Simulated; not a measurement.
**What ↑↑↑↓↓↓↑↓ start, q = (1/2, 0, 1/2), 16 atoms does to CrN**

The parent structure is CrN (space group Pmmn, No. 59; a = 2.965 Å, b = 4.013 Å, c = 2.811 Å; antiferromagnetic (moments cancel)).

One thing is altered: the moments start antiparallel in the pattern ↑↑↑↓↓↓↑↓ in a 16-atom cell (cell doubled with q = (1/2, 0, 1/2) in the reciprocal basis of the base), and the cell is relaxed again.

The values are results of plane-wave PAW DFT at the PBEsol level (unnamed code 420 eV), spin-orbit coupling left out, not measurements. k-mesh 15×11×8 (Γ-centred); smearing 0.05 eV (Fermi–Dirac).

The starting pattern did not survive: the run ended in the same antiferromagnetic order as the parent, which fits in an 8-atom cell. The values below therefore compare one state with itself and say nothing about the energy of the ↑↑↑↓↓↓↑↓ order.

The volume per atom stays 8.36 Å³ and the shortest interatomic distance remains 2.019 Å. The energy hardly moves and the band gap is still zero. The magnetic state stays antiferromagnetic (moments cancel) and the largest site moment remains 1.87 μB.

Final structure:

```
CrN
1.0
    2.96526     0.00000     0.00000
    0.00000     4.01346     0.00000
    0.00000     0.00000     5.62258
Cr N
4 4
Direct
  0.50000   0.50000   0.84931
  0.00000   0.00000   0.15069
  0.50000   0.50000   0.34931
  0.00000   0.00000   0.65069
  0.00000   0.50000   0.10543
  0.50000   0.00000   0.89457
  0.50000   0.00000   0.39457
  0.00000   0.50000   0.60543
```

Cost of the whole job for the changed cell (relaxation, final SCF and bands): around 40 core-minutes (rough).

The magnetic state is the one reached from the starting moments; the real material's order can differ, and small cells can't hold many antiferromagnetic ones. Whether these cells are dynamically stable was not tested. Another magnetic solution may exist.
